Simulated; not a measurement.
Input and output of a zone-centre phonon calculation for a hypothetical CsO crystal (Cs₂O₂ in the cell, Cmcm, 4 atoms). It has no O–O bonds, so it is not the real peroxide Cs₂O₂.

Method: LDA (PW92) without spin polarisation, PAW files made with PBE (plane waves). Each O lacks one electron of a full 2p shell, so a magnetic state may lie lower; none was tried, and the frequencies are those of the non-magnetic metal.

```
CELL_PARAMETERS angstrom
      2.04872    -6.25749     0.00000
      2.04872     6.25749     0.00000
      0.00000     0.00000     4.47423
ATOMIC_POSITIONS crystal
  Cs 0.62506 0.37494 0.75000
  Cs 0.37494 0.62506 0.25000
  O  0.88318 0.11682 0.75000
  O  0.11682 0.88318 0.25000
```

Reference input (self-consistent single point, DFT, LDA (PW92), plane waves, PAW files made with PBE): kpoints.mp_grid.grid = 7 7 6; hamiltonian.xc = lda; hamiltonian.pseudopotentials = {kind: paw} (an earlier, softer set of the program's PAW files); scf.occupations.method = fermi_dirac; scf.occupations.width = 0.1 eV. This run's input differs from it in these lines:

```diff
@@ -22,6 +22,4 @@
     width: 0.1
-output:
-  forces: true
-  eigenvalues: true
-  stress: true
+phonons:
+  method: dfpt
```

The program printed (abridged):

```
SCF iter   1: F=—  HF=-12119.994952 eV  |F-HF|=—  |Δ(HF+E_count)|=         —  Δρ=1.11e-1  dr2=1.43e1  ethr=3.10e-3  ⟨swp⟩=6.1  Hψ=6408  notcnv=0
all-band conjugate gradients solve this SCF's bands
preconditioner: auto → Kerker (q_TF=auto, 2.182 Å⁻¹)
SCF iter   2: F=—  HF=-12117.244484 eV  |F-HF|=—  |Δ(HF+E_count)|=    2.75e0  Δρ=2.12e-2  dr2=8.62e-1  ethr=3.10e-3  ⟨swp⟩=2.9  Hψ=2942  notcnv=1
   [... lines left out ...]
SCF iter  12: F=—  HF=-12117.028191 eV  |F-HF|=—  |Δ(HF+E_count)|=  7.37e-10  Δρ=4.93e-7  dr2=5.63e-10  ethr=1.98e-11  ⟨swp⟩=2.5  Hψ=1904  notcnv=0
SCF iter  13: F=—  HF=-12117.028191 eV  |F-HF|=—  |Δ(HF+E_count)|=  1.82e-12  Δρ=3.69e-7  dr2=1.33e-10  ethr=1.88e-12  ⟨swp⟩=2.7  Hψ=2036  notcnv=0
SCF iter  14: F=—  HF=-12117.028191 eV  |F-HF|=—  |Δ(HF+E_count)|=  1.82e-11  Δρ=1.16e-7  dr2=2.24e-11  ethr=1.00e-12  ⟨swp⟩=2.0  Hψ=1547  notcnv=0
SCF iter  15: F=-12117.028191 eV  HF=-12117.028191 eV  |F-HF|=0.00e0  |Δ(HF+E_count)|=  3.64e-12  Δρ=7.41e-8  dr2=2.92e-12  ethr=1.00e-12  ⟨swp⟩=5.1  Hψ=5310  notcnv=0
SCF 1 converged in 15 iterations: F = -12117.028191 eV  dr2 = 2.92e-12
DFPT response loops at Γ: preconditioner auto → Kerker (q_TF=auto, 2.182 Å⁻¹) (partly filled bands, converged f_vac=0.021) …
Free energy (F): -12117.028191 eV
Internal energy: -12116.680581 eV  (E = F + TS)
E sigma→0 (E₀):  -12116.854386 eV
Entropy (-TS):   -0.347610 eV (-86.902 meV/atom)
Fermi energy:    3.227349 eV
--- Phonons (Γ-DFPT): 6 representative perturbations + reference, on 64 of 294 k-points (Σ response iterations 22) ---
  k mesh reduced under 4 symmetry operations, with k and −k counted as one. Each operation leaves every solved displacement unchanged or reverses it
  ASR residual: 5.393e-5 → 0.000e0 eV/Å²; symmetrization residual: 3.831e-6 eV/Å²
  ASR residual per site (eV/Å²): 9.92e-6 9.92e-6 5.39e-5 5.39e-5
  Γ frequencies (cm⁻¹): -35.27 -7.74 0.00 0.00 0.00 47.21 52.70 84.95 85.88 102.96 105.78 110.85
  non-analytic LO–TO correction: not included (Born effective charges unavailable; polar crystals: no LO–TO splitting at Γ)
```

The run converged in 15 iterations. 

Summary of the result:
Free energy E − TS (on the zero of these files): -12117.0282 eV
Fermi level (on the code's own zero): 3.23 eV
Zone-centre frequencies (cm⁻¹; negative means imaginary): -35, -8, 0, 0, 0, 47, 53, 85, 86, 103, 106, 111

The starting cell comes from a database of computed structures (which also holds hypothetical and non-ambient phases and stackings), without a prior relaxation at this level. Its lattice was rescaled by a random factor within 2.5 % of one.

Cost on one core of a shared machine: roughly 4 min.

Keys are those of the program.
